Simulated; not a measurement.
**Cubic perovskite TlCdF₃**

Calculation: RPBE (PAW).

Numerical settings: plane-wave cutoff 520 eV, 8×8×8 k mesh, Fermi–Dirac smearing 0.01 eV, scalar-relativistic PAW data made under PBE.

Cell: relaxed at this level.

For cubic perovskite TlCdF₃, the volume per atom is 19.25 Å³/atom, the bulk modulus B0 is 45.8 GPa and the band gap is 4.08 eV. The smallest direct gap on the k points sampled comes out as 4.33 eV and the direct gap at Γ is 5.45 eV. The lattice constant a is 4.583 Å and the pressure derivative B′ of the bulk modulus is 4.9.

Note: the cell is over a tenth larger than the published one: the level's own overestimate first of all, though another phase or state, or a fault of the published cell, is possible.

Spin–orbit coupling is not included; with these elements it can move the gap by several tenths of an eV or more.

Cost on a shared machine: very roughly 90 core-seconds.
